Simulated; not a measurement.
```yaml
crystal:
  lattice:
    - [7.26807, 0.00000, 0.00000]
    - [0.00000, 6.82890, 0.00000]
    - [0.00000, 0.00000, 18.22093]
  atoms:
    - { symbol: Cd, position: [0.98515, 0.00929, 0.00000] }
    - { symbol: S, position: [0.01058, 0.38152, 0.00000] }
    - { symbol: Cd, position: [0.68152, 0.50929, 0.00000] }
    - { symbol: S, position: [0.65609, 0.88152, 0.00000] }
    - { symbol: Cd, position: [0.49845, 0.99239, 0.11875] }
    - { symbol: Se, position: [0.51713, 0.38068, 0.12148] }
    - { symbol: Cd, position: [0.16822, 0.49239, 0.11875] }
    - { symbol: Se, position: [0.14953, 0.88068, 0.12148] }
    - { symbol: Cd, position: [0.99490, 0.99370, 0.24755] }
    - { symbol: Se, position: [0.01974, 0.38077, 0.24655] }
    - { symbol: Cd, position: [0.67177, 0.49370, 0.24755] }
    - { symbol: Se, position: [0.64693, 0.88077, 0.24655] }
    - { symbol: Cd, position: [0.49383, 0.99343, 0.37309] }
    - { symbol: Se, position: [0.52041, 0.38012, 0.37387] }
    - { symbol: Cd, position: [0.17283, 0.49343, 0.37309] }
    - { symbol: Se, position: [0.14626, 0.88012, 0.37387] }
    - { symbol: Cd, position: [0.99276, 0.99430, 0.50000] }
    - { symbol: Se, position: [0.02125, 0.38071, 0.50000] }
    - { symbol: Cd, position: [0.67391, 0.49430, 0.50000] }
    - { symbol: Se, position: [0.64541, 0.88071, 0.50000] }
    - { symbol: Cd, position: [0.49383, 0.99343, 0.62691] }
    - { symbol: Se, position: [0.52041, 0.38012, 0.62613] }
    - { symbol: Cd, position: [0.17283, 0.49343, 0.62691] }
    - { symbol: Se, position: [0.14626, 0.88012, 0.62613] }
    - { symbol: Cd, position: [0.99490, 0.99370, 0.75245] }
    - { symbol: Se, position: [0.01974, 0.38077, 0.75345] }
    - { symbol: Cd, position: [0.67177, 0.49370, 0.75245] }
    - { symbol: Se, position: [0.64693, 0.88077, 0.75345] }
    - { symbol: Cd, position: [0.49845, 0.99239, 0.88125] }
    - { symbol: Se, position: [0.51713, 0.38068, 0.87852] }
    - { symbol: Cd, position: [0.16822, 0.49239, 0.88125] }
    - { symbol: Se, position: [0.14953, 0.88068, 0.87852] }
```

These are PBE (plane waves to 420 eV, PAW) values and carry that method's errors. Spin–orbit coupling is left out; PBE gaps are too small against experiment. Its k-point mesh 4×4×2, Fermi–Dirac width 0.01 eV.

Q: This cell holds two materials in layers. Name them, and give its gap.

A: A (11-20) superlattice of 1 layers of CdS and 7 of CdSe (both in the wurtzite type), in-plane lattice that of CdS; the cell holds Cd16S2Se14.
strain of bulk CdSe held on this lattice, in plane and along the normal: -4.25 and -4.55 %, then +5.16 %
PBE gap of the superlattice over the mesh and listed points off it: 0.62 eV
